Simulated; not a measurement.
Consider the energy change from cell B to cell A (net 1 Al taken out, other atoms rearranged). Reaction: cell B → cell A + Al (fcc). Negative: the products are lower in energy.

Cell A: two Al grains, turned against each other, that meet at two tilt grain boundaries in the periodic cell, with one Cu near a boundary; composition Al130Cu, 2.64 g/cm³, with a, b and their angle held at those of Al (fcc, Fm-3m); spin state with PBE: run without spin, k-point mesh 5×3×2.
```
Al130Cu
1.0
    8.08222     0.00000     0.00000
    0.00000    12.76922     0.50277
    0.00000     0.90499    21.78800
Cu Al
1 130
Direct
  0.00000   0.60510   0.11738
  0.00000   0.30248   0.05770
  0.00000   0.98515   0.00137
  0.19372   0.46685   0.07678
  0.24047   0.14959   0.00172
  0.24876   0.73874   0.13856
  0.25055   0.65476   0.00144
  0.26098   0.25011   0.12630
  0.24970   0.94434   0.08082
  0.00000   0.09767   0.10320
  0.00000   0.78692   0.06059
  0.00000   0.47698   0.27990
  0.00000   0.19452   0.21216
  0.00000   0.89204   0.16825
  0.24578   0.33417   0.24303
  0.25122   0.04295   0.19005
  0.25019   0.62437   0.31221
  0.24014   0.53620   0.19236
  0.24946   0.12548   0.30480
  0.24933   0.83016   0.25329
  0.00000   0.27127   0.33189
  0.00000   0.98029   0.27864
  0.00000   0.68388   0.22578
  0.00000   0.35863   0.44962
  0.00000   0.06005   0.39128
  0.00000   0.76822   0.34359
  0.25084   0.21395   0.41967
  0.25112   0.91347   0.36900
  0.24768   0.50574   0.48622
  0.25184   0.41955   0.36598
  0.24990   0.00547   0.47877
  0.24928   0.70576   0.43671
  0.00000   0.15721   0.49839
  0.00000   0.84431   0.46038
  0.00000   0.56584   0.40043
  0.00000   0.59759   0.90567
  0.00000   0.29026   0.94322
  0.23791   0.44851   0.94024
  0.25077   0.75022   0.86550
  0.25961   0.25844   0.87146
  0.25056   0.94708   0.92277
  0.00000   0.41722   0.83893
  0.00000   0.10337   0.89564
  0.00000   0.79333   0.94338
  0.00000   0.52933   0.71814
  0.00000   0.22103   0.78391
  0.00000   0.90723   0.83382
  0.25222   0.37446   0.75360
  0.25021   0.06540   0.81031
  0.25023   0.67685   0.68237
  0.25142   0.56280   0.81196
  0.24963   0.18338   0.69537
  0.25017   0.86508   0.74754
  0.00000   0.33308   0.66856
  0.00000   0.02349   0.72438
  0.00000   0.71210   0.77773
  0.00000   0.43467   0.55909
  0.00000   0.14520   0.61633
  0.00000   0.82268   0.65852
  0.25187   0.28007   0.55757
  0.24998   0.98856   0.63738
  0.25026   0.48761   0.63216
  0.24953   0.79669   0.55789
  0.00000   0.95825   0.55866
  0.00000   0.64332   0.58176
  0.50000   0.59946   0.10852
  0.50000   0.47528   0.01669
  0.50000   0.98886   0.00092
  0.80628   0.46685   0.07678
  0.75953   0.14959   0.00172
  0.75124   0.73874   0.13856
  0.74945   0.65476   0.00144
  0.73902   0.25011   0.12630
  0.75030   0.94434   0.08082
  0.50000   0.39555   0.15140
  0.50000   0.11183   0.09597
  0.50000   0.79527   0.06034
  0.50000   0.47786   0.27656
  0.50000   0.18844   0.21660
  0.50000   0.89571   0.16766
  0.75422   0.33417   0.24303
  0.74878   0.04295   0.19005
  0.74981   0.62437   0.31221
  0.75986   0.53620   0.19236
  0.75054   0.12548   0.30480
  0.75067   0.83016   0.25329
  0.50000   0.27257   0.33115
  0.50000   0.97745   0.28007
  0.50000   0.68373   0.22495
  0.50000   0.35791   0.45022
  0.50000   0.06263   0.39073
  0.50000   0.76730   0.34350
  0.74916   0.21395   0.41967
  0.74888   0.91347   0.36900
  0.75232   0.50574   0.48622
  0.74816   0.41955   0.36598
  0.75010   0.00547   0.47877
  0.75072   0.70576   0.43671
  0.50000   0.15669   0.49861
  0.50000   0.84169   0.46179
  0.50000   0.56589   0.40198
  0.50000   0.59690   0.90470
  0.50000   0.28761   0.96579
  0.76209   0.44851   0.94024
  0.74923   0.75022   0.86550
  0.74039   0.25844   0.87146
  0.74944   0.94708   0.92277
  0.50000   0.41185   0.84612
  0.50000   0.10672   0.89683
  0.50000   0.79343   0.94341
  0.50000   0.52686   0.72066
  0.50000   0.21980   0.78207
  0.50000   0.90920   0.83423
  0.74778   0.37446   0.75360
  0.74979   0.06540   0.81031
  0.74977   0.67685   0.68237
  0.74858   0.56280   0.81196
  0.75037   0.18338   0.69537
  0.74983   0.86508   0.74754
  0.50000   0.33289   0.66681
  0.50000   0.02255   0.72445
  0.50000   0.71336   0.77711
  0.50000   0.43884   0.55812
  0.50000   0.14420   0.61667
  0.50000   0.82333   0.65932
  0.74813   0.28007   0.55757
  0.75002   0.98856   0.63738
  0.74974   0.48761   0.63216
  0.75047   0.79669   0.55789
  0.50000   0.95711   0.55891
  0.50000   0.64497   0.58453
```

Cell B: the same kind of Al bicrystal with two tilt grain boundaries and one Cu near a boundary, with one Al more; composition Al131Cu, 2.65 g/cm³, with a, b and their angle held at those of Al (fcc, Fm-3m); spin state with PBE: run without spin, k-point mesh 5×3×2.
```yaml
crystal:
  lattice:
    - [8.08222, 0.00000, 0.00000]
    - [0.00000, 12.77030, 0.47467]
    - [0.00000, 0.85440, 21.86621]
  atoms:
    - { symbol: Cu, position: [0.00000, 0.60429, 0.12156] }
    - { symbol: Al, position: [0.00000, 0.30666, 0.05581] }
    - { symbol: Al, position: [0.00000, 0.98657, 0.00150] }
    - { symbol: Al, position: [0.19968, 0.48193, 0.06789] }
    - { symbol: Al, position: [0.23601, 0.15319, 0.00298] }
    - { symbol: Al, position: [0.25104, 0.73844, 0.13704] }
    - { symbol: Al, position: [0.25490, 0.66416, 0.99598] }
    - { symbol: Al, position: [0.26404, 0.25571, 0.12650] }
    - { symbol: Al, position: [0.25027, 0.94603, 0.08026] }
    - { symbol: Al, position: [0.00000, 0.39926, 0.16465] }
    - { symbol: Al, position: [0.00000, 0.10142, 0.10361] }
    - { symbol: Al, position: [0.00000, 0.78475, 0.06015] }
    - { symbol: Al, position: [0.00000, 0.48133, 0.28261] }
    - { symbol: Al, position: [0.00000, 0.18949, 0.21594] }
    - { symbol: Al, position: [0.00000, 0.89304, 0.16678] }
    - { symbol: Al, position: [0.24923, 0.33421, 0.24823] }
    - { symbol: Al, position: [0.25124, 0.04436, 0.18976] }
    - { symbol: Al, position: [0.24950, 0.62686, 0.31255] }
    - { symbol: Al, position: [0.25073, 0.53981, 0.19306] }
    - { symbol: Al, position: [0.24959, 0.12545, 0.30569] }
    - { symbol: Al, position: [0.25016, 0.83151, 0.25182] }
    - { symbol: Al, position: [0.00000, 0.27193, 0.33438] }
    - { symbol: Al, position: [0.00000, 0.97956, 0.27871] }
    - { symbol: Al, position: [0.00000, 0.68603, 0.22613] }
    - { symbol: Al, position: [0.00000, 0.35906, 0.45105] }
    - { symbol: Al, position: [0.00000, 0.06104, 0.39135] }
    - { symbol: Al, position: [0.00000, 0.77015, 0.34336] }
    - { symbol: Al, position: [0.25035, 0.21414, 0.42088] }
    - { symbol: Al, position: [0.25053, 0.91467, 0.36816] }
    - { symbol: Al, position: [0.24870, 0.51100, 0.48810] }
    - { symbol: Al, position: [0.25039, 0.42130, 0.36804] }
    - { symbol: Al, position: [0.24967, 0.00593, 0.47875] }
    - { symbol: Al, position: [0.24960, 0.70849, 0.43534] }
    - { symbol: Al, position: [0.00000, 0.15641, 0.49901] }
    - { symbol: Al, position: [0.00000, 0.84691, 0.45959] }
    - { symbol: Al, position: [0.00000, 0.56815, 0.40251] }
    - { symbol: Al, position: [0.00000, 0.59391, 0.90674] }
    - { symbol: Al, position: [0.00000, 0.29623, 0.94168] }
    - { symbol: Al, position: [0.25746, 0.44874, 0.94293] }
    - { symbol: Al, position: [0.24926, 0.75038, 0.86501] }
    - { symbol: Al, position: [0.25414, 0.25627, 0.86816] }
    - { symbol: Al, position: [0.24934, 0.94930, 0.92223] }
    - { symbol: Al, position: [0.00000, 0.41798, 0.83841] }
    - { symbol: Al, position: [0.00000, 0.10496, 0.89600] }
    - { symbol: Al, position: [0.00000, 0.79403, 0.94302] }
    - { symbol: Al, position: [0.00000, 0.52901, 0.71809] }
    - { symbol: Al, position: [0.00000, 0.21922, 0.78214] }
    - { symbol: Al, position: [0.00000, 0.90746, 0.83373] }
    - { symbol: Al, position: [0.25163, 0.37385, 0.75270] }
    - { symbol: Al, position: [0.24817, 0.06374, 0.80893] }
    - { symbol: Al, position: [0.25066, 0.67654, 0.68305] }
    - { symbol: Al, position: [0.25139, 0.56246, 0.81186] }
    - { symbol: Al, position: [0.24979, 0.18151, 0.69476] }
    - { symbol: Al, position: [0.24992, 0.86379, 0.74714] }
    - { symbol: Al, position: [0.00000, 0.33181, 0.66783] }
    - { symbol: Al, position: [0.00000, 0.02090, 0.72348] }
    - { symbol: Al, position: [0.00000, 0.71164, 0.77816] }
    - { symbol: Al, position: [0.00000, 0.43567, 0.55942] }
    - { symbol: Al, position: [0.00000, 0.14276, 0.61645] }
    - { symbol: Al, position: [0.00000, 0.82198, 0.65843] }
    - { symbol: Al, position: [0.25126, 0.27978, 0.55890] }
    - { symbol: Al, position: [0.25006, 0.98601, 0.63684] }
    - { symbol: Al, position: [0.25045, 0.48707, 0.63242] }
    - { symbol: Al, position: [0.24989, 0.79500, 0.55679] }
    - { symbol: Al, position: [0.00000, 0.95720, 0.55838] }
    - { symbol: Al, position: [0.00000, 0.64288, 0.58439] }
    - { symbol: Al, position: [0.50000, 0.58903, 0.09634] }
    - { symbol: Al, position: [0.50000, 0.39010, 0.04435] }
    - { symbol: Al, position: [0.50000, 0.99408, 0.00019] }
    - { symbol: Al, position: [0.80032, 0.48193, 0.06789] }
    - { symbol: Al, position: [0.76399, 0.15319, 0.00298] }
    - { symbol: Al, position: [0.74896, 0.73844, 0.13704] }
    - { symbol: Al, position: [0.74510, 0.66416, 0.99598] }
    - { symbol: Al, position: [0.73596, 0.25571, 0.12650] }
    - { symbol: Al, position: [0.74973, 0.94603, 0.08026] }
    - { symbol: Al, position: [0.50000, 0.39792, 0.16609] }
    - { symbol: Al, position: [0.50000, 0.11204, 0.09703] }
    - { symbol: Al, position: [0.50000, 0.79540, 0.05924] }
    - { symbol: Al, position: [0.50000, 0.48211, 0.28272] }
    - { symbol: Al, position: [0.50000, 0.18747, 0.21809] }
    - { symbol: Al, position: [0.50000, 0.89660, 0.16631] }
    - { symbol: Al, position: [0.75077, 0.33421, 0.24823] }
    - { symbol: Al, position: [0.74876, 0.04436, 0.18976] }
    - { symbol: Al, position: [0.75050, 0.62686, 0.31255] }
    - { symbol: Al, position: [0.74927, 0.53981, 0.19306] }
    - { symbol: Al, position: [0.75041, 0.12545, 0.30569] }
    - { symbol: Al, position: [0.74984, 0.83151, 0.25182] }
    - { symbol: Al, position: [0.50000, 0.27231, 0.33430] }
    - { symbol: Al, position: [0.50000, 0.97877, 0.27933] }
    - { symbol: Al, position: [0.50000, 0.68463, 0.22264] }
    - { symbol: Al, position: [0.50000, 0.35897, 0.45103] }
    - { symbol: Al, position: [0.50000, 0.06221, 0.39143] }
    - { symbol: Al, position: [0.50000, 0.76892, 0.34187] }
    - { symbol: Al, position: [0.74965, 0.21414, 0.42088] }
    - { symbol: Al, position: [0.74947, 0.91467, 0.36816] }
    - { symbol: Al, position: [0.75130, 0.51100, 0.48810] }
    - { symbol: Al, position: [0.74961, 0.42130, 0.36804] }
    - { symbol: Al, position: [0.75033, 0.00593, 0.47875] }
    - { symbol: Al, position: [0.75040, 0.70849, 0.43534] }
    - { symbol: Al, position: [0.50000, 0.15648, 0.49905] }
    - { symbol: Al, position: [0.50000, 0.84459, 0.45990] }
    - { symbol: Al, position: [0.50000, 0.56862, 0.40339] }
    - { symbol: Al, position: [0.50000, 0.59784, 0.90554] }
    - { symbol: Al, position: [0.50000, 0.27521, 0.95274] }
    - { symbol: Al, position: [0.74254, 0.44874, 0.94293] }
    - { symbol: Al, position: [0.75074, 0.75038, 0.86501] }
    - { symbol: Al, position: [0.74586, 0.25627, 0.86816] }
    - { symbol: Al, position: [0.75066, 0.94930, 0.92223] }
    - { symbol: Al, position: [0.50000, 0.41222, 0.84455] }
    - { symbol: Al, position: [0.50000, 0.10024, 0.89171] }
    - { symbol: Al, position: [0.50000, 0.79820, 0.94192] }
    - { symbol: Al, position: [0.50000, 0.52665, 0.72016] }
    - { symbol: Al, position: [0.50000, 0.21889, 0.78054] }
    - { symbol: Al, position: [0.50000, 0.90691, 0.83255] }
    - { symbol: Al, position: [0.74837, 0.37385, 0.75270] }
    - { symbol: Al, position: [0.75183, 0.06374, 0.80893] }
    - { symbol: Al, position: [0.74934, 0.67654, 0.68305] }
    - { symbol: Al, position: [0.74861, 0.56246, 0.81186] }
    - { symbol: Al, position: [0.75021, 0.18151, 0.69476] }
    - { symbol: Al, position: [0.75008, 0.86379, 0.74714] }
    - { symbol: Al, position: [0.50000, 0.33159, 0.66642] }
    - { symbol: Al, position: [0.50000, 0.02083, 0.72360] }
    - { symbol: Al, position: [0.50000, 0.71135, 0.77806] }
    - { symbol: Al, position: [0.50000, 0.43825, 0.55851] }
    - { symbol: Al, position: [0.50000, 0.14188, 0.61642] }
    - { symbol: Al, position: [0.50000, 0.82274, 0.65890] }
    - { symbol: Al, position: [0.74874, 0.27978, 0.55890] }
    - { symbol: Al, position: [0.74994, 0.98601, 0.63684] }
    - { symbol: Al, position: [0.74955, 0.48707, 0.63242] }
    - { symbol: Al, position: [0.75011, 0.79500, 0.55679] }
    - { symbol: Al, position: [0.50000, 0.95649, 0.55818] }
    - { symbol: Al, position: [0.50000, 0.64348, 0.58638] }
```

Reference: Al (fcc, Fm-3m), 4 atoms in the cell, a perfect crystal on lattice vectors that match the other cells', k-point mesh 5×3×55 on the run's own vectors.

Computed with an electronic-structure code (plane waves, PAW), the program's default PAW set, cutoff 420 eV, 500 eV for r2SCAN. The structures are at rest with PBE, within the held lattices; other levels are single points on them. Neutral cells; Fermi-Dirac smearing of at most 0.10 eV in the solids, energies taken to zero width. The lattices are those relaxed with PBE or held as stated, so at other levels the solids can be strained, which adds to the spread. Larger cells are relaxed from a start prepared with the learned potential CHGNet, on a coarser mesh till forces fall under 0.03 eV/Å, which some starts already meet. A dispersion term (D3(BJ), or D4 for r2SCAN) was computed beside these levels and is taken off wherever the name lacks it. Nuclei at rest; no vibrational terms. No structure search was made; lower ones may exist. No correction for cell size. Cell A has symmetry Pm and got no random move, so less symmetric positions, which may lie lower, weren't tried. Cell B has symmetry Pm and got no random move, so less symmetric positions, which may lie lower, weren't tried.

Predict the value from PBE.

0.36 eV, for cell B → cell A + Al (fcc).

List the value at the remaining levels and say how far they part.


| Method | value (eV) | less PBE |
|---|---|---|
| r2SCAN | 0.29 | -0.07 |

The levels span 0.07 eV, from r2SCAN (0.29) to PBE (0.36).

The program is a first-principles code.
